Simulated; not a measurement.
Run on SnO (Pmn2_1, 4 atoms in the cell): zone-centre phonon calculation.

Method: LDA (PW92), default PAW files made with PBE (plane waves).

```
SnO
1.0
    3.37177     0.00000     0.00000
    0.00000     5.70247     0.00000
    0.00000     0.00000     4.24308
Sn O
2 2
Direct
  0.00000   0.23191   0.51314
  0.50000   0.76809   0.01314
  0.00000   0.89125   0.73686
  0.50000   0.10875   0.23686
```

Reference input (self-consistent single point, DFT, LDA (PW92), plane waves, default PAW files made with PBE): basis.ecutwfc = 30.9 Ry; kpoints.mp_grid.grid = 7 5 6; hamiltonian.xc = lda; hamiltonian.pseudopotentials = {kind: paw} (the program's default PAW files); scf.occupations.method = fixed. This run's input differs from it in these lines:

Input:
```diff
@@ -12,3 +12,3 @@
 basis:
-  ecutwfc: 30.9 Ry
+  ecutwfc: 18.4 Ry
 kpoints:
@@ -20,6 +20,6 @@
   occupations: { method: fixed }
-output:
-  forces: true
-  eigenvalues: true
-  stress: true
+phonons:
+  method: dfpt
+  dielectric: true
+  rigid_motions: translations
```

The program printed (abridged):

```
SCF iter   1: F=—  HF=-12864.832831 eV  |F-HF|=—  |Δ(HF+E_count)|=         —  Δρ=5.24e-2  dr2=1.29e0  ethr=1.77e-3  ⟨swp⟩=4.9  Hψ=9839  notcnv=0  defer=202
all-band conjugate gradients solve this SCF's bands
preconditioner: auto → Resta (q_TF=auto, 2.423 Å⁻¹)
SCF iter   2: F=—  HF=-12864.531373 eV  |F-HF|=—  |Δ(HF+E_count)|=   3.01e-1  Δρ=1.97e-2  dr2=3.00e-1  ethr=1.77e-3  ⟨swp⟩=2.1  Hψ=4709  notcnv=0  defer=184
   [... lines left out ...]
SCF iter   7: F=—  HF=-12864.467412 eV  |F-HF|=—  |Δ(HF+E_count)|=   2.81e-8  Δρ=4.81e-6  dr2=1.83e-8  ethr=1.19e-9  ⟨swp⟩=2.3  Hψ=4218  notcnv=0  defer=4
SCF iter   8: F=—  HF=-12864.467412 eV  |F-HF|=—  |Δ(HF+E_count)|=   1.36e-9  Δρ=1.11e-6  dr2=1.68e-9  ethr=4.58e-11  ⟨swp⟩=2.0  Hψ=4642  notcnv=0  defer=4
SCF iter   9: F=—  HF=-12864.467412 eV  |F-HF|=—  |Δ(HF+E_count)|=  9.09e-11  Δρ=3.37e-7  dr2=1.01e-10  ethr=4.21e-12  ⟨swp⟩=2.0  Hψ=4664  notcnv=0  defer=4
SCF iter  10: F=-12864.467412 eV  HF=-12864.467412 eV  |F-HF|=1.82e-12  |Δ(HF+E_count)|=    0.00e0  Δρ=4.75e-8  dr2=2.10e-12  ethr=1.00e-12  ⟨swp⟩=7.8  Hψ=14354  notcnv=0
SCF 1 converged in 10 iterations: F = -12864.467412 eV  dr2 = 2.10e-12
DFPT response loops at Γ: preconditioner auto → Resta (q_TF=auto, 2.423 Å⁻¹)  ε∞=6.4 (no band partly filled) …
── the response to a field inside a basis, on 8×6×6 k-points: an SCF that follows is theirs, and a resumed run solves both again ──
Crystal: 4 atoms, lattice volume = 81.584 Å³
Bands: 21, of which v1, the nominal top of the filled ones, is band 20 counted from 1 (19 counted from 0)
k-points: 36 of 288 (time reversal used)
Initial density: handed on by an earlier stage of this run
Initial wavefunctions: pseudopotential atomic-orbital guess (no wavefunctions were taken with the density)
Eigensolver: Dense (36 Hₖ)
   [... lines left out ...]
WARN: field response: ε∞ stands inside a basis, on 8×6×6 points …
Free energy (F): -12864.467412 eV
Fermi energy:    6.692364 eV
   [... lines left out ...]
         93.70      1             0.0000
        132.06      1             0.0138
        161.15      1             2.0679
   [... 6 lines left out ...]
  optical modes at Γ + LO–TO along q̂ = [0.0000, 0.0000, 1.0000]:
      ω (cm⁻¹)  modes    IR ((D/Å)²/amu)
         93.70      1             0.0000
        131.72      1             0.0354
        177.02      1             0.6774
   [... 6 lines left out ...]
```

The run's two self-consistent loops took 16 iterations in all, 10 of them in the first.

Summary of the result:
```
Quantity                                                                                                                               Result
----------------------------------------------------------------------------------------  ---------------------------------------------------
Free energy E − TS (on the zero of these files)                                                                                -12864.4674 eV
Top of the valence band (on the code's own zero)                                                                                      6.69 eV
Gap on the k-point mesh                                                                                                               1.47 eV
Zone-centre frequencies (cm⁻¹; negative means imaginary)                                  0, 0, 0, 94, 132, 161, 229, 295, 317, 350, 438, 468
ε∞ at this k-point mesh, which may be far from converged in small-gap cells (xx, yy, zz)                                     7.68, 6.51, 5.86
Born charges at this mesh (mean of the diagonal, e)                                                        Sn 2.60, Sn 2.60, O -2.60, O -2.60
```

The starting cell comes from a database of computed structures (which also holds hypothetical and non-ambient phases and stackings), without a prior relaxation at this level. It isn't the tetragonal litharge phase of ordinary SnO. Forces on the atoms reach 0.93 eV/Å at the reference input, so the frequencies belong to this strained geometry and not to a relaxed crystal. Its lattice was rescaled by up to half a per cent. The cutoff lies below the one recommended for these files. The frequencies listed for the zone centre hold no LO-TO term.

Cost on one core of a shared machine: roughly 3 min.
